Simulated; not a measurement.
# A short convergence ladder for I (Cm, 4 atoms in the cell)

```
I
1.0
    2.40218    -3.64590     0.00000
    2.40218     3.64590     0.00000
    0.00000     0.00000     9.81937
I
4
Direct
  0.84600   0.84600   0.88809
  0.65400   0.65400   0.38300
  0.34600   0.34600   0.61700
  0.15400   0.15400   0.11700
```

Base method: PBE (plane waves, PAW).

Base settings: basis.ecutwfc = 420 eV; kpoints.mp_grid.grid = 6 6 3; hamiltonian.xc = pbe; hamiltonian.pseudopotentials = {kind: paw} (the program's default PAW files); scf.occupations.method = fermi_dirac; scf.occupations.width = 0.02 eV.

**The width of Fermi-Dirac smearing**

The mesh stays at the base's, so the ladder's end is converged at best in this setting alone.

Only quantities that move along the ladder and can be compared are tabulated.

```tsv
scf.occupations.width	free energy less the last step's (meV/atom)	pressure (GPa)	largest difference of a force vector from the last step's (eV/Å)
1 eV	-855.94	5.92	1.787
0.5 eV	-150.40	2.69	0.663
0.2 eV	-4.04	1.20	0.053
0.1 eV	0.00	1.11	0.000
```

Widest scf.occupations.width that holds the pressure within 0.2 GPa of the last step, with all finer ones: 0.2 eV; the step before is off by 1.6 GPa.

Widest scf.occupations.width that holds the free energy within 5 meV/atom: not settled: the last two steps still differ by 4.0 meV/atom, over half the tolerance, so the ladder does not show it.

Widest scf.occupations.width that holds the forces within 0.02 eV/Å: not settled: the last two steps still differ by 0.053 eV/Å, over half the tolerance, so the ladder does not show it.

On the base run: the starting cell has typed, rounded lattice constants, without a prior relaxation at this level. Its lattice was rescaled by up to half a per cent. One atom was moved a little off its site on purpose. The program's pressure includes its estimate of the finite-basis (Pulay) stress.

Keys are those of the program.
